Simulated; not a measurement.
An input (r2SCAN, PAW, 500 eV (no spin-orbit coupling), earlier PAW set):

Input:
```yaml
crystal:
  lattice:
    - [-4.5864922498, 0, 0]
    - [0, 0, 4.5864922498]
    - [0, 4.5864922498, 0]
  atoms:
    - { symbol: N, position: [0.007119271, 0.0015182513, 0.0033516889] }
    - { symbol: N, position: [0.5005113915, -0.0005811413, 0.4931299994] }
    - { symbol: N, position: [0.506196843, 0.4904327616, 0.0004294615] }
    - { symbol: N, position: [-0.0065566607, 0.4938476709, 0.4978928101] }
    - { symbol: Zr, position: [0.4985169802, 0.5064498512, 0.4996899758] }
    - { symbol: Zr, position: [-0.004944414, 0.4962926469, 0.0055308877] }
    - { symbol: Zr, position: [-0.0096924163, 0.0112669845, 0.4984544564] }
    - { symbol: Zr, position: [0.4973139238, -0.0027255897, 0.0001716831] }
    - { symbol: H, position: [0.2481151152, 0.2492517966, 0.2480633518] }
basis: { ecutwfc: 500, ecutrho_ratio: 4, xc_grid: 4, fft_grid_basis: typed }
kpoints: { mp_grid: { grid: [7, 7, 7] } }
hamiltonian:
  xc: r2scan
  dispersion: none
  pseudopotentials: { paw: { folder: ./paw }, kind: paw }
scf: { occupations: { method: fermi_dirac, width: 0.05 }, convergence: { dr2_threshold: 0.0000000009 } }
relax: { f_tol: 0.02, max_steps: 45 }
output: { forces: true, stress: true }
checkpoint: { write: state.ck, write_every: 1000 }
```

Task: Which symmetry and how many k-points will the program report, and about how many plane waves at Γ?

Result: Space group P1 (ITA 1) with 1 operations, k-points 172 of 343, and 2469 plane waves at Γ.

Task: And the final pressure?

Result: 7.33 GPa (compression positive).

In so small a cell the defect repeats every few ångströms: this is an ordered compound, not a dilute defect. All final runs are without spin polarisation. The cell was made from ZrN in the rock salt structure (space group Fm-3m, No. 225) by this change: H interstitial (started 1.99 Å from the nearest host atom). The defect cell is not spin-polarised.
